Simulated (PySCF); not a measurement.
Antifluorite Na₂S, treated with Hartree–Fock (GTH pseudopotentials, Gaussian basis; PySCF).

Cell (measured lattice):

```cif
data_Na2S
_chemical_formula_sum 'Na2 S1'
_space_group_name_H-M_alt 'P 1'
_space_group_IT_number 1
_cell_length_a 4.61444
_cell_length_b 4.61444
_cell_length_c 4.61444
_cell_angle_alpha 60.000
_cell_angle_beta 60.000
_cell_angle_gamma 60.000
loop_
_space_group_symop_operation_xyz
  'x, y, z'
loop_
_atom_site_label
_atom_site_type_symbol
_atom_site_fract_x
_atom_site_fract_y
_atom_site_fract_z
_atom_site_occupancy
Na1 Na 0.25000 0.25000 0.25000 1
Na2 Na 0.75000 0.75000 0.75000 1
S1 S 0.00000 0.00000 0.00000 1
```

Task: Predict the band gap.

Result: 
band gap: 9.65 eV ± 0.08

Note: cell and atoms aren't relaxed at this level.

A ± is a rough bar: the spread of an extrapolation, a floor set from checks against published values, or a statistical error.

Computing time: about 2.0 core-hours (a rough figure).
